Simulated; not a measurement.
```yaml
crystal:
  lattice:
    - [22.00000, 0.00000, 0.00000]
    - [0.00000, 22.00000, 0.00000]
    - [0.00000, 0.00000, 6.76407]
  atoms:
    - { symbol: Si, position: [0.31073, 0.53052, 0.03047] }
    - { symbol: Si, position: [0.36093, 0.44452, 0.15892] }
    - { symbol: Si, position: [0.38487, 0.47108, 0.48714] }
    - { symbol: Si, position: [0.38207, 0.61005, 0.00065] }
    - { symbol: Si, position: [0.39882, 0.63497, 0.33593] }
    - { symbol: Si, position: [0.42804, 0.38946, 0.66103] }
    - { symbol: Si, position: [0.45046, 0.41691, 0.98982] }
    - { symbol: Si, position: [0.45123, 0.55553, 0.49689] }
    - { symbol: Si, position: [0.47231, 0.58306, 0.83023] }
    - { symbol: Si, position: [0.49541, 0.33471, 0.15892] }
    - { symbol: Si, position: [0.51664, 0.36349, 0.48714] }
    - { symbol: Si, position: [0.51841, 0.50014, 0.99591] }
    - { symbol: Si, position: [0.54182, 0.52881, 0.32649] }
    - { symbol: Si, position: [0.54129, 0.66553, 0.82476] }
    - { symbol: Si, position: [0.57169, 0.69628, 0.14401] }
    - { symbol: Si, position: [0.58971, 0.30273, 0.03047] }
    - { symbol: Si, position: [0.58612, 0.44540, 0.49689] }
    - { symbol: Si, position: [0.60888, 0.47156, 0.83023] }
    - { symbol: Si, position: [0.60984, 0.61212, 0.32134] }
    - { symbol: Si, position: [0.63048, 0.63740, 0.65334] }
    - { symbol: Si, position: [0.65337, 0.38853, 0.00065] }
    - { symbol: Si, position: [0.67444, 0.40993, 0.33593] }
    - { symbol: Si, position: [0.67589, 0.55564, 0.82476] }
    - { symbol: Si, position: [0.69993, 0.59157, 0.14401] }
    - { symbol: H, position: [0.27712, 0.51763, 0.84299] }
    - { symbol: H, position: [0.26476, 0.55009, 0.18165] }
    - { symbol: H, position: [0.31845, 0.39096, 0.16325] }
    - { symbol: H, position: [0.32633, 0.48982, 0.58323] }
    - { symbol: H, position: [0.35334, 0.66352, 0.89844] }
    - { symbol: H, position: [0.33755, 0.64059, 0.43186] }
    - { symbol: H, position: [0.43062, 0.69458, 0.36115] }
    - { symbol: H, position: [0.38481, 0.33651, 0.66279] }
    - { symbol: H, position: [0.45143, 0.28238, 0.16325] }
    - { symbol: H, position: [0.54672, 0.30988, 0.58323] }
    - { symbol: H, position: [0.51193, 0.71814, 0.71969] }
    - { symbol: H, position: [0.52124, 0.72785, 0.25110] }
    - { symbol: H, position: [0.62294, 0.74083, 0.12281] }
    - { symbol: H, position: [0.58381, 0.26723, 0.84299] }
    - { symbol: H, position: [0.61809, 0.26160, 0.18165] }
    - { symbol: H, position: [0.67373, 0.69037, 0.65894] }
    - { symbol: H, position: [0.71150, 0.37108, 0.89844] }
    - { symbol: H, position: [0.72648, 0.45301, 0.36116] }
    - { symbol: H, position: [0.69220, 0.35102, 0.43186] }
    - { symbol: H, position: [0.73330, 0.53739, 0.71969] }
    - { symbol: H, position: [0.74095, 0.54845, 0.25110] }
    - { symbol: H, position: [0.73333, 0.65069, 0.12281] }
```

Levels: PBE (plane waves to 420 eV, PAW); r2SCAN (plane waves to 500 eV, PAW). Unmarked values and the geometry are of the first. Mesh 1×1×6. No spin polarisation. It repeats along c; a and b span vacuum. A model structure. It keeps the symmetry and period of its start, so it need not be a minimum against all distortions. Buckling under compression is shut out by symmetry and the short period.

**Question.** Say what this body is, and give its properties.

**Answer.** H-capped Si nanowire along [112], 24 atoms a period besides the caps. An idealised model, cut from the bulk lattice.
```
Property                                                                                        Value
---------------------------------------------------------  ------------------------------------------
largest distance between nuclei across the axis                                               10.77 Å
energy over the bulk Si and H2 molecule                          +80 meV per atom other than the caps
PBE gap                                                    2.47 eV, indirect, from Γ to the zone edge
electron mass along the axis (PBE)                                                            0.39 mₑ
hole mass along the axis (PBE)                                                                0.52 mₑ
valence and conduction edges under the vacuum level (PBE)                            5.49 and 3.02 eV
r2SCAN gap at this geometry                                                                   2.73 eV
axial stiffness dF/dε                                                                           67 nN
```
